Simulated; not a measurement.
The reference is Be2C (space group Fm-3m, No. 225).

```yaml
crystal:
  lattice:
    - [0.00000, 2.15532, 2.15532]
    - [2.15532, 0.00000, 2.15532]
    - [2.15532, 2.15532, 0.00000]
  atoms:
    - { symbol: Be, position: [0.25000, 0.25000, 0.25000] }
    - { symbol: Be, position: [0.75000, 0.75000, 0.75000] }
    - { symbol: C, position: [0.00000, 0.00000, 0.00000] }
```

Cartesian axes are those of the cell as printed.

Method: PBEsol, PAW, cutoff 420 eV, no spin-orbit coupling.

The change: an isotropic linear strain of −2.50 %, atoms relaxed at fixed cell.

Question: Predict the stress tensor and what it implies for the stiffness.

Answer: Stress of the strained cell less that of the base (GPa, compression positive):
```
  17.84    0.00    0.00
   0.00   17.84    0.00
   0.00    0.00   17.84
```

Then B = −ΔP/(ΔV/V₀) with ΔV/V₀ = -0.0731 gives secant stiffness values (nonlinear terms included at this strain): B ≈ 244 GPa.

As a check, the harmonic strain energy −½ V₀ Δσ:ε is 28 meV/atom; the computed energy rise is 26 meV/atom.

No phonon test of stability was made.
